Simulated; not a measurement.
Starting geometry of a relaxation of a model of amorphous Si24O49Be, as a machine-learned potential (CHGNet) left it. It is a model cell: composition and starting density were chosen by hand, and all elements were melted together.

```xyz
74
Lattice="10.3393 0.0000 0.0000 0.0000 10.3393 0.0000 0.0000 0.0000 10.3393" Properties=species:S:1:pos:R:3 pbc="T T T"
Si     1.6683     9.3931     9.0189
Si    10.0051     0.7584     3.7203
Si     3.7196     4.3633     0.0122
Si     2.6161     5.2660     2.5808
Si     2.8642     6.0365     5.6110
Si     9.4120     0.0460     8.5863
Si     3.5030     1.2140     9.8571
Si     8.9926     1.0702     6.5418
Si     7.6147     1.8968    10.0044
Si     6.1665     6.0229     9.3383
Si     5.5813     7.8375     1.5050
Si     0.5238     9.0131     3.1011
Si     0.3124     3.7354     3.7339
Si     5.1124     7.7331     6.7971
Si     2.4183     7.7985     1.0153
Si     3.7221    10.3164     7.1197
Si     5.1342     4.1086     5.4522
Si     6.6325     2.2478     7.1086
Si     4.9734     1.2565     4.7737
Si     6.4253     6.7078     4.2549
Si     5.7147     0.4870     1.6704
Si     9.3997     6.3999     4.1220
Si     0.0943     4.9988     6.4255
Si     9.0301     4.6870     9.2764
O      8.4672     3.2811     9.9475
O      9.8590     4.4985     7.8413
O      2.7942     6.1430     3.9506
O      3.4611     2.7609    10.2793
O      3.6540     7.3307     6.1625
O      3.6993     0.5562     5.5697
O      1.7377     3.9546     2.9642
O      9.3638     6.0198     5.7096
O      2.1284     8.0096     9.7766
O      6.5878     1.8524     8.7037
O      2.0760     0.3824     9.9067
O      2.4412     5.0620     9.6803
O      2.3234     9.5457     7.5305
O      6.1921     7.6352     5.5716
O      1.0438    10.2304     4.1216
O      1.7861     6.3102     1.5155
O      6.2956     9.3016     1.5674
O      8.7144     0.6818     9.8967
O     10.2825     1.1045     7.5815
O      6.2814     6.9929     0.3146
O      5.5518     6.8157     8.0527
O     10.1371     2.2862     3.1989
O      5.1536     4.7869     9.6961
O      1.4751     5.8891     6.4323
O      0.0521     9.1777     8.9915
O      5.5569     7.1295     2.9641
O      3.9871     7.9363     1.2133
O      8.1989     2.4780     6.7144
O      3.9562     1.1261     8.2728
O      7.9377     6.9128     3.7140
O      4.9593     9.2660     7.2913
O      5.8621     3.6449     6.8327
O      9.7318     5.0191     3.2930
O      7.6669     5.5416     8.9594
O      1.6129     8.8380     1.9348
O      3.7248     4.7143     5.9474
O      9.5576     9.9461     2.6044
O      3.8524     4.7686     1.6517
O      5.3318     0.6764     3.2770
O     10.0678     5.3945    10.2714
O      4.4319     0.5067     0.6590
O      9.0253     0.7229     4.9886
O      6.7842     1.5949     1.0636
O      0.1260     7.5969     3.7869
O      8.2968    10.1265     7.3842
O      4.7571     2.8504     4.4892
O      6.0749     5.1559     4.6323
O      6.1259     1.1623     5.9598
O      0.3958     3.7419     5.3760
Be     1.2019     5.5323     0.0463
```

The numbers are results of PBE, scalar-relativistic without spin-orbit coupling (plane waves to 420 eV, PAW), not measurements. Sampling: the zone centre alone; Fermi-Dirac width 0.02 eV; no spin polarisation. The cell may change its shape at fixed volume.

Cut-offs for bonds: Si-Si 2.60 Å, Si-O 1.90 Å, Si-Be 2.28 Å, O-O 1.58 Å, O-Be 1.94 Å, Be-Be 2.11 Å. Two cations that share two anions don't count as bonded, nor two that share one unless they lie closer than Si-Si 2.38 Å, Si-Be 2.21 Å, Be-Be 2.05 Å.

What does the relaxation do?

The energy falls by 22 meV/atom in 14 steps, and the largest force component goes from 0.32 to 0.022 eV/Å. The calculation finished and met its thresholds. Stress components of up to 0.6 GPa stay. Mean coordination at one set of cut-offs (metal atoms count anions alone where O, N, F or Cl are present): Si 4.00 to 4.00, O 2.02 to 2.02, Be 3.00 to 3.00.

Which 6 atoms move most, and how (Å, apart from the cell's own change and a common shift)?


```
atom     dx     dy     dz
----  -----  -----  -----
O59    0.36   0.05   0.30
O66   -0.22  -0.24  -0.21
O61    0.22  -0.07  -0.30
Si5    0.07  -0.29   0.20
O60   -0.03  -0.26   0.25
O29    0.12  -0.28   0.18
```
